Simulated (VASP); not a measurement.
**PbF2: energy against strain**

PbF2 (fluorite, Fm-3m, 17.947 Å³/atom and stress up to 0.02 GPa in the relaxed cell, cube axes along x, y and z) under an equal strain ε along x and y, with z held. PBE in VASP (plane waves, PAW), 600 eV, 10×10×10 Γ-centred mesh, Gaussian smearing 0.05 eV; ions are relaxed, or left where forces stay under 0.02 eV/Å, within the symmetry of each cell.

Here s stands for strain and y for E less E0.

| strain (%) | E less E0 (meV/atom) |
|---|---|
| -3.00 | ? |
| -1.50 | 4.99 |
| -1.00 | 2.41 |
| -0.50 | 0.75 |
| 0.00 | 0.00 |
| 0.50 | 0.10 |
| 1.00 | 1.02 |
| 1.50 | 2.75 |

### Question
Fit y against s with a parabola, and predict the withheld value at s = -3.00.

### Answer
Least squares gives y = -0.004 - 0.7250·s + 1.7214·s². Residuals (row less fit): 0.033, -0.032, -0.039, 0.004, 0.036, 0.028, -0.032; standard error 0.041 (degrees of freedom: 4). Twice the quadratic coefficient over the volume, 2 × 1.7214 meV × 10⁴ × 0.1602 / 17.947 Å³, is the elastic constants 2(C11 + C12) = 307 ± 3 GPa (± standard error of the fit, which holds the terms cut off). At the withheld row, y = -0.004 - 0.7250 × (-3.0) + 1.7214 × (-3.0)² = 17.664 meV/atom. The calculation gives 18.53 meV/atom, 0.866 meV/atom above the prediction (4.7 % of the range of y in the table). The row lies outside the fitted rows, so this is an extrapolation. From the scatter of the fitted rows alone, a prediction at this place has a standard error of 0.157 meV/atom, so the miss is 5.5 times that.

A polynomial of degree 3 through the 12 other runs of the series gives 18.51 there, so most of the miss is curvature that the fit leaves out. Spin-orbit coupling is left out, which can shift these values for the heavy elements here. The linear term is mostly an artefact of the basis: at a fixed cutoff the number of plane waves changes with the cell (Pulay stress), so the lowest energy lies slightly off the cell where the computed stress vanishes. PbF2 is here the β form. Rows are the converged runs of the series near zero and its far end, less any whose ions stayed unrelaxed beside relaxed ones; series whose fitted rows scatter by over a few per cent of the range, as at a crossing or softening among them, aren't shown in this form. Most that stay on the fit to the last digits aren't either.
